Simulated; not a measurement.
## Response to strain in Al

Base system: Al in the fcc (Cu type) structure (space group Fm-3m, No. 225; a = 3.994 Å; relaxed with 0.1 eV smearing). Axes: x, y, z lie along the cube axes.

Strains are applied to the cell and any free atomic positions relax; under biaxial strain the out-of-plane vector relaxes too.

All numbers come from DFT with r2SCAN, PAW potentials and a 500 eV plane-wave cutoff, no SOC.

Candidates:
(a) biaxial strain −3.00 %, plane normal [001], relaxed out of plane
(b) biaxial strain −2.50 %, plane normal [001], relaxed out of plane
(c) biaxial strain −1.00 %, plane normal [001], relaxed out of plane
(d) biaxial strain −1.50 %, plane normal [001], relaxed out of plane

Task: Order them by out-of-plane strain, highest first.

Result: (a) biaxial strain −3.00 %, plane normal [001], relaxed out of plane (+2.89 %), (b) biaxial strain −2.50 %, plane normal [001], relaxed out of plane (+2.46 %), (d) biaxial strain −1.50 %, plane normal [001], relaxed out of plane (+1.55 %), (c) biaxial strain −1.00 %, plane normal [001], relaxed out of plane (+1.06 %)

Whether these cells are dynamically stable was not tested.
